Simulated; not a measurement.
Start of a relaxation of (Si,Sn) alloy cell SnSi3 (diamond start), prepared with a machine-learned potential:

```xyz
32
Lattice="-5.7445 5.7406 5.7352 5.7473 -5.7582 5.7556 5.7491 5.7628 -5.7528" Properties=species:S:1:pos:R:3 pbc="T T T"
Sn     5.7316     2.9773    -2.8449
Si     5.6273    -0.1752    -0.0848
Sn     5.6056    -2.9733     2.6883
Si     3.1750     5.9008    -3.0044
Si     0.0029    -0.0311     0.0202
Sn     3.0079     2.6811     0.2062
Si     2.8698     0.0125     2.8864
Si     5.7006     3.0049     2.9729
Si     2.8302    -2.9092     5.6156
Sn    -0.1024     5.9990    -0.0561
Si     0.0974     2.6848     3.0242
Sn     2.8270     5.6872     2.9123
Si     0.0865    -0.0103     5.7338
Si     2.8451     2.8709     5.7589
Si    -3.0275     5.7869     2.9625
Si    -2.8611     2.9363     5.6320
Si     1.5596    -1.3167     4.3789
Sn     7.0610     1.4111     1.4203
Sn     1.6521     4.3899    -1.5840
Si    -1.3766     1.4168     4.3743
Si     1.3208     1.2464     1.5736
Si     4.5450     4.3723     1.4429
Si     4.1247     1.6535     4.1540
Si    -4.3589     4.3370     4.3354
Sn    -1.4975     4.1743     1.6017
Si     1.5905     7.3716     1.3437
Si     1.3536     4.1450     4.4177
Si     4.3211    -4.3530     4.4868
Si     1.5509     1.3196     7.0697
Si     4.2516     4.3805    -4.4706
Si     4.3331     1.2236    -1.4970
Si     4.1132    -1.3395     1.3254
```

Calculation: PBE (plane waves to 420 eV, PAW). Spin–orbit coupling is left out. Its k-point mesh 3×3×3, Fermi–Dirac width 0.01 eV.

Held fixed: nothing of the cell; free forces relaxed under 0.03 eV/Å.

Task: What does it relax into, and how much energy is released?

Result: The energy falls by 0.165 eV, and the end has space group P1.

```xyz
32
Lattice="-5.7517 5.7459 5.7420 5.7521 -5.7556 5.7521 5.7529 5.7568 -5.7518" Properties=species:S:1:pos:R:3 pbc="T T T"
Sn     5.7464     2.9265    -2.8704
Si     5.6319    -0.1697    -0.0863
Sn     5.6385    -2.9614     2.7168
Si     3.1212     5.8457    -2.9570
Si    -0.0183    -0.0156     0.0473
Sn     3.0024     2.7155     0.1683
Si     2.8478     0.0230     2.8631
Si     5.7099     3.0013     2.9710
Si     2.8573    -2.8698     5.6266
Sn    -0.0571     5.9875    -0.0528
Si     0.0637     2.7034     3.0232
Sn     2.8678     5.7003     2.8964
Si     0.1105    -0.0088     5.7325
Si     2.8261     2.8860     5.7453
Si    -3.0340     5.7544     2.9544
Si    -2.8654     2.9343     5.6509
Si     1.5506    -1.3409     4.3486
Sn     7.1175     1.4314     1.4080
Sn     1.5929     4.3699    -1.5518
Si    -1.3679     1.4094     4.3713
Si     1.3230     1.2873     1.5789
Si     4.5614     4.3540     1.4491
Si     4.1462     1.6369     4.1703
Si    -4.3762     4.3441     4.3614
Sn    -1.4870     4.2160     1.5721
Si     1.5825     7.3599     1.3434
Si     1.3310     4.1531     4.3991
Si     4.3193    -4.3415     4.4716
Si     1.5302     1.3395     7.0871
Si     4.2566     4.3787    -4.4341
Si     4.3047     1.2109    -1.4761
Si     4.1435    -1.3634     1.3211
```
